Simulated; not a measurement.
The parent structure is TlBr in the CsCl type structure (space group Pm-3m, No. 221; a = 4.053 Å). Axes: x, y, z lie along the cube axes.

Calculations: DFT with PBE, PAW potentials and a 420 eV plane-wave cutoff, no spin-orbit coupling, earlier PAW set.

Base values:

Band gap: 2.00 eV

One thing is altered: a free-standing slab of 5 layers (10 atoms, 2 a layer) is cut normal to [110], with 15 Å of vacuum and the in-plane cell held at bulk.

Estimate the effect on the band gap.

The band gap rises by 0.105 eV (2.00 eV → 2.11 eV).

Predict the new excess energy per area of both faces.

The excess energy per area of both faces (slab less bulk energy over the cell's area: twice a surface energy) is 0.22 J/m².

Estimate the effect on the gap character.

The gap character is indirect, Y → X.

The excess energy carries the mismatch between the slab's and the bulk's meshes. With Tl present, leaving out spin-orbit coupling can change the band edges. Stability against distortions was not tested. k-point labels follow each cell's own Brillouin zone.
